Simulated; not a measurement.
## Defect calculation: W_S in monolayer 1H WS2

Level of theory: PBE, PAW (plane waves to 420 eV). A supercell of 48 sites (4×4×1 repeats of a cell of 3 atoms) was used; the energies come from a 3×3×1 Γ-centred sampling of its zone. Site at the start: the S site. These values are not converged in cell size to better than tenths of an eV.  Spin–orbit coupling is left out, which matters for these heavy elements. Each state is the lowest found from its start.

Formation energies E_f are those of the neutral cell. Chemical conditions: S-rich (Δμ(S) = 0.00 eV, Δμ(W) = -2.52 eV; only phases computed here count, gases as isolated molecules at 0 K); W-rich (Δμ(S) = -1.26 eV, Δμ(W) = 0.00 eV; only phases computed here count, gases as isolated molecules at 0 K). Reference phases: S: S8 molecule in a box, W: bcc W.

```
charge         moment (μB)  largest move off a lattice site (Å)  E_f, S-rich (eV)  E_f, W-rich (eV)  above the lowest spin state (eV)
------  ------------------  -----------------------------------  ----------------  ----------------  --------------------------------
0                      2.0                                 0.36              9.21              5.43                              0.00
0       not spin-polarised                                 0.23              9.65              5.88                              0.44
```

All states together cost about 5 core-hours (a rough figure).
